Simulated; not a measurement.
# ZnS, response to strain

The parent structure is ZnS in the wurtzite structure (space group P6_3mc, No. 186; a = 3.845 Å, c = 6.306 Å). Axes: x lies along a and z along c of the hexagonal cell.

Strains are applied to the cell and any free atomic positions relax; under stress the whole cell relaxes.

Level of theory: Kohn–Sham DFT with the PBE functional, run with PAW and 420 eV plane waves, no SOC, earlier PAW set.

Candidates:
(a) tensor shear ε_yz = +3.50 %
(b) uniaxial stress, 2 GPa compression along x
(c) uniaxial stress, 3 GPa compression along z
(d) uniaxial strain ε_xx = +1.40 %

Notes on the quantities. energy relative to the base: free energy F.

### Question
Order them by energy relative to the base, highest first.

### Answer
(a) tensor shear ε_yz = +3.50 % (+8.5 meV/atom), (c) uniaxial stress, 3 GPa compression along z (+4.8 meV/atom), (b) uniaxial stress, 2 GPa compression along x (+2.7 meV/atom), (d) uniaxial strain ε_xx = +1.40 % (+1.4 meV/atom)

Beyond what the load breaks, stability against distortions was not tested.
